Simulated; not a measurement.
Starting geometry of a relaxation of a model of amorphous silicon oxide (Si₂₄O₄₇), as a machine-learned potential (CHGNet) left it. It is a model cell: composition and starting density were chosen by hand, and all elements were melted together. Formal charges leave 2 electrons over.

```
CELL_PARAMETERS angstrom
     10.24510     0.00000     0.00000
      0.00000    10.24510     0.00000
      0.00000     0.00000    10.24510
ATOMIC_POSITIONS crystal
  Si 0.36310 0.82882 0.99041
  Si 0.23915 0.95609 0.46161
  Si 0.22938 0.44909 0.81698
  Si 0.38860 0.59149 0.61882
  Si 0.70776 0.91298 0.28808
  Si 0.03225 0.18180 0.12402
  Si 0.32296 0.54094 0.08069
  Si 0.96904 0.32395 0.85528
  Si 0.06460 0.89881 0.02207
  Si 0.88606 0.15686 0.61985
  Si 0.77438 0.56570 0.89238
  Si 0.81480 0.62320 0.59432
  Si 0.46527 0.32430 0.70136
  Si 0.42936 0.87928 0.68834
  Si 0.59044 0.46026 0.10762
  Si 0.25908 0.20960 0.31688
  Si 0.68953 0.64019 0.32967
  Si 0.85897 0.74872 0.12271
  Si 0.96095 0.40228 0.46351
  Si 0.94292 0.89514 0.49562
  Si 0.58830 0.13549 0.64899
  Si 0.24711 0.49006 0.36874
  Si 0.78456 0.28245 0.24880
  Si 0.43524 0.99453 0.24128
  O  0.08520 0.03561 0.10101
  O  0.59122 0.02233 0.27929
  O  0.96739 0.25385 0.52177
  O  0.88383 0.17743 0.18655
  O  0.83627 0.93966 0.38174
  O  0.26998 0.57436 0.72619
  O  0.34980 0.91250 0.35157
  O  0.94370 0.00970 0.60626
  O  0.86214 0.43461 0.89068
  O  0.90319 0.20801 0.76910
  O  0.43104 0.92094 0.10077
  O  0.91094 0.49747 0.57963
  O  0.31685 0.34703 0.36957
  O  0.59603 0.54790 0.24146
  O  0.83874 0.68122 0.98057
  O  0.32508 0.58155 0.47287
  O  0.82807 0.65163 0.24696
  O  0.20734 0.84718 0.98202
  O  0.58152 0.23806 0.77821
  O  0.62706 0.78541 0.34011
  O  0.64084 0.52655 0.97168
  O  0.36992 0.13879 0.22747
  O  0.25344 0.55598 0.22329
  O  0.29961 0.93048 0.60813
  O  0.43697 0.42769 0.08748
  O  0.01027 0.79381 0.13084
  O  0.46896 0.21893 0.57564
  O  0.76292 0.87701 0.14117
  O  0.21952 0.49292 0.96982
  O  0.13203 0.24934 0.22695
  O  0.55113 0.98166 0.66495
  O  0.08835 0.39069 0.77485
  O  0.09598 0.88194 0.44631
  O  0.70547 0.59464 0.48070
  O  0.89258 0.75873 0.56179
  O  0.21463 0.11216 0.43536
  O  0.39109 0.67726 0.03269
  O  0.09470 0.46645 0.40981
  O  0.02623 0.26340 0.98954
  O  0.41648 0.86807 0.84630
  O  0.33559 0.33154 0.79295
  O  0.73113 0.15019 0.58041
  O  0.85506 0.38892 0.34103
  O  0.68045 0.33071 0.14097
  O  0.75603 0.62180 0.74324
  O  0.46183 0.73192 0.63450
  O  0.49343 0.47299 0.64912
```

These are PBE, scalar-relativistic without spin-orbit coupling (plane waves to 420 eV, PAW) values and carry that method's errors. Sampling: the zone centre alone; Fermi-Dirac width 0.02 eV; no spin polarisation. One k-point is coarse where levels lie close to the Fermi energy, as here: forces can move by some tenths of an eV/Å on a denser mesh. The cell is held.

Cut-offs for bonds: Si-Si 2.60 Å, Si-O 1.90 Å, O-O 1.58 Å. Two cations that share two anions don't count as bonded, nor two that share one unless they lie closer than Si-Si 2.38 Å.

**Question.** What does the relaxation do?

**Answer.** The energy falls by 2 meV/atom in 10 steps, and the largest force component goes from 0.92 to 0.024 eV/Å. Self-consistency was reached. Stress components of up to 2.2 GPa stay. Mean coordination at one set of cut-offs (metal atoms count anions alone where O, N, F or Cl are present): Si 3.92 to 3.92, O 2.00 to 2.00. A later run seeded with moments kept them and lay lower, so this end isn't the lowest state found.

**Question.** Which 12 atoms move most, and how (Å, apart from the cell's own change and a common shift)?

**Answer.** 
| atom | dx | dy | dz |
|---|---|---|---|
| O71 | -0.05 | -0.04 | -0.12 |
| Si23 | -0.06 | -0.07 | 0.07 |
| O42 | 0.03 | 0.07 | -0.08 |
| O65 | -0.04 | -0.03 | -0.09 |
| Si13 | -0.04 | -0.04 | -0.09 |
| O52 | 0.07 | 0.05 | 0.03 |
| O64 | 0.09 | -0.03 | 0.01 |
| O51 | -0.01 | -0.07 | -0.06 |
| O50 | 0.06 | -0.04 | -0.05 |
| O33 | 0.03 | 0.05 | 0.06 |
| O40 | -0.06 | 0.03 | -0.03 |
| O39 | -0.05 | 0.06 | -0.01 |
